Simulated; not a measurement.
Consider the energy of the reaction as written. Reaction: 54 InP (zinc blende) → cell A. Negative: the products are lower in energy.

Cell A: InP in the wurtzite stacking (P6₃mc), without defects, 108 atoms (In54P54), in a cell held at the lattice of zinc-blende InP, so the energy is that of a change of stacking for all 54 formula units; spin state with PBE: run without spin, k-point mesh 2×2×1.
```
CELL_PARAMETERS angstrom
     12.64269     0.00000     0.00000
     -6.32135    10.94889     0.00000
      0.00000     0.00000    20.64543
ATOMIC_POSITIONS crystal
  P  0.00000 0.00000 0.00000
  In 0.11111 0.22222 0.04167
  P  0.00000 0.33333 0.00000
  In 0.11111 0.55556 0.04167
  P  0.00000 0.66667 0.00000
  In 0.11111 0.88889 0.04167
  P  0.33333 0.00000 0.00000
  In 0.44444 0.22222 0.04167
  P  0.33333 0.33333 0.00000
  In 0.44444 0.55556 0.04167
  P  0.33333 0.66667 0.00000
  In 0.44444 0.88889 0.04167
  P  0.66667 0.00000 0.00000
  In 0.77778 0.22222 0.04167
  P  0.66667 0.33333 0.00000
  In 0.77778 0.55556 0.04167
  P  0.66667 0.66667 0.00000
  In 0.77778 0.88889 0.04167
  P  0.11111 0.22222 0.16667
  In 0.00000 0.00000 0.20833
  P  0.11111 0.55556 0.16667
  In 0.00000 0.33333 0.20833
  P  0.11111 0.88889 0.16667
  In 0.00000 0.66667 0.20833
  P  0.44444 0.22222 0.16667
  In 0.33333 0.00000 0.20833
  P  0.44444 0.55556 0.16667
  In 0.33333 0.33333 0.20833
  P  0.44444 0.88889 0.16667
  In 0.33333 0.66667 0.20833
  P  0.77778 0.22222 0.16667
  In 0.66667 0.00000 0.20833
  P  0.77778 0.55556 0.16667
  In 0.66667 0.33333 0.20833
  P  0.77778 0.88889 0.16667
  In 0.66667 0.66667 0.20833
  P  0.00000 0.00000 0.33333
  In 0.11111 0.22222 0.37500
  P  0.00000 0.33333 0.33333
  In 0.11111 0.55556 0.37500
  P  0.00000 0.66667 0.33333
  In 0.11111 0.88889 0.37500
  P  0.33333 0.00000 0.33333
  In 0.44444 0.22222 0.37500
  P  0.33333 0.33333 0.33333
  In 0.44444 0.55556 0.37500
  P  0.33333 0.66667 0.33333
  In 0.44444 0.88889 0.37500
  P  0.66667 0.00000 0.33333
  In 0.77778 0.22222 0.37500
  P  0.66667 0.33333 0.33333
  In 0.77778 0.55556 0.37500
  P  0.66667 0.66667 0.33333
  In 0.77778 0.88889 0.37500
  P  0.11111 0.22222 0.50000
  In 0.00000 0.00000 0.54167
  P  0.11111 0.55556 0.50000
  In 0.00000 0.33333 0.54167
  P  0.11111 0.88889 0.50000
  In 0.00000 0.66667 0.54167
  P  0.44444 0.22222 0.50000
  In 0.33333 0.00000 0.54167
  P  0.44444 0.55556 0.50000
  In 0.33333 0.33333 0.54167
  P  0.44444 0.88889 0.50000
  In 0.33333 0.66667 0.54167
  P  0.77778 0.22222 0.50000
  In 0.66667 0.00000 0.54167
  P  0.77778 0.55556 0.50000
  In 0.66667 0.33333 0.54167
  P  0.77778 0.88889 0.50000
  In 0.66667 0.66667 0.54167
  P  0.00000 0.00000 0.66667
  In 0.11111 0.22222 0.70833
  P  0.00000 0.33333 0.66667
  In 0.11111 0.55556 0.70833
  P  0.00000 0.66667 0.66667
  In 0.11111 0.88889 0.70833
  P  0.33333 0.00000 0.66667
  In 0.44444 0.22222 0.70833
  P  0.33333 0.33333 0.66667
  In 0.44444 0.55556 0.70833
  P  0.33333 0.66667 0.66667
  In 0.44444 0.88889 0.70833
  P  0.66667 0.00000 0.66667
  In 0.77778 0.22222 0.70833
  P  0.66667 0.33333 0.66667
  In 0.77778 0.55556 0.70833
  P  0.66667 0.66667 0.66667
  In 0.77778 0.88889 0.70833
  P  0.11111 0.22222 0.83333
  In 0.00000 0.00000 0.87500
  P  0.11111 0.55556 0.83333
  In 0.00000 0.33333 0.87500
  P  0.11111 0.88889 0.83333
  In 0.00000 0.66667 0.87500
  P  0.44444 0.22222 0.83333
  In 0.33333 0.00000 0.87500
  P  0.44444 0.55556 0.83333
  In 0.33333 0.33333 0.87500
  P  0.44444 0.88889 0.83333
  In 0.33333 0.66667 0.87500
  P  0.77778 0.22222 0.83333
  In 0.66667 0.00000 0.87500
  P  0.77778 0.55556 0.83333
  In 0.66667 0.33333 0.87500
  P  0.77778 0.88889 0.83333
  In 0.66667 0.66667 0.87500
```

Reference: InP (zinc blende, F-43m), 108 atoms in the cell, the relaxed perfect crystal repeated, atoms not moved again, k-point mesh 2×2×1 on the run's own vectors.

Plane-wave PAW calculations with the program, its default PAW set, cutoff 420 eV, 500 eV for r2SCAN. The structures are at rest with PBE, within the held lattices; other levels are single points on them. Neutral cells; Fermi-Dirac smearing of at most 0.05 eV in the solids, energies taken to zero width. The lattices are those relaxed with PBE, so at other levels the solids can be strained, which adds to the spread. Larger cells are relaxed from a start prepared with the learned potential CHGNet till forces fall under 0.03 eV/Å, which some starts already meet. A dispersion term (D3(BJ), or D4 for r2SCAN) was computed beside these levels and is taken off wherever the name lacks it. The PAW files were made for PBE and serve at the other functionals too. Space groups of crystals are read within 0.01 Å. Nuclei at rest; no vibrational terms. The structures are the rest points that the relaxations reached, not proven lowest. Spin-orbit coupling is left out. No correction for cell size. Cell A has symmetry P6₃mc within 0.02 Å and got no random move, so less symmetric positions, which may lie lower, weren't tried.

Give the value at the level r2SCAN.

0.63 eV, for 54 InP (zinc blende) → cell A.

How does the value move with the functional?


| Level | value (eV) | less r2SCAN |
|---|---|---|
| PBE | 0.70 | 0.07 |

The levels shown span 0.07 eV, from r2SCAN (0.63) to PBE (0.70).
